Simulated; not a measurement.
Converging the k-point mesh at a smearing width of 0.02 eV: NiSi2 (I4mm, 3 atoms in the cell)

```yaml
crystal:
  lattice:
    - [0.00000, 2.69688, 2.69688]
    - [2.69688, 0.00000, 2.69688]
    - [2.69688, 2.69688, 0.00000]
  atoms:
    - { symbol: Si, position: [0.25000, 0.25000, 0.25000] }
    - { symbol: Si, position: [0.75000, 0.75000, 0.75000] }
    - { symbol: Ni, position: [0.00927, 0.00927, 0.99073] }
```

Method: PBE (plane waves, PAW).

Base settings: basis.ecutwfc = 30.9 Ry; kpoints.mp_grid.grid = 11 11 11; hamiltonian.xc = pbe; hamiltonian.pseudopotentials = {kind: paw} (the program's default PAW files); scf.occupations.method = gaussian; scf.occupations.width = 0.0073 Ry.

In this ladder: scf.occupations.width = 0.0015 Ry.

Only quantities that move along the ladder and can be compared are tabulated.

The count of work is k-points × plane waves × bands × iterations; it is no time. 

The starting cell has typed, rounded lattice constants, without a prior relaxation at this level. Its lattice was rescaled by up to half a per cent. One atom was moved a little off its site on purpose. Spin polarisation is off. In the base run, with a pressure of about 5 GPa the cell is away from its equilibrium volume at this level. The program's pressure includes its estimate of the finite-basis (Pulay) stress.

```tsv
kpoints.mp_grid.grid	free energy less the last step's (meV/atom)	pressure (GPa)	largest difference of a force vector from the last step's (eV/Å)	count of work / last
4 4 4	41.37	5.71	0.003	0.0094
5 5 5	15.53	5.24	0.018	0.015
6 6 6	2.82	5.17	0.000	0.025
7 7 7	-4.55	4.38	0.005	0.029
8 8 8	1.72	4.02	0.009	0.050
10 10 10	0.05	4.71	0.003	0.074
12 12 12	0.90	4.41	0.004	0.14
14 14 14	0.23	4.66	0.000	0.18
17 17 17	0.14	4.70	0.003	0.34
21 21 21	0.29	4.58	0.002	0.61
25 25 25	0.00	4.58	0.000	1.0
```

Coarsest kpoints.mp_grid.grid that holds the forces within 0.01 eV/Å of the last step, with all finer ones: 6 6 6, at 0.025 of the last step's count of work; the step before is off by 0.018 eV/Å.

Coarsest kpoints.mp_grid.grid that holds the pressure within 0.5 GPa of the last step, with all finer ones: 10 10 10, at 0.074 of the last step's count of work; the step before is off by 0.55 GPa.

Coarsest kpoints.mp_grid.grid that holds the free energy within 1 meV/atom of the last step, with all finer ones: 10 10 10, at 0.074 of the last step's count of work; the step before is off by 1.7 meV/atom.

Two neighbours can agree and both be off: 5 5 5 and 6 6 6 differ by 0.07 GPa in the pressure, yet lie about 0.59 GPa from the last step.

Keys are those of the program.
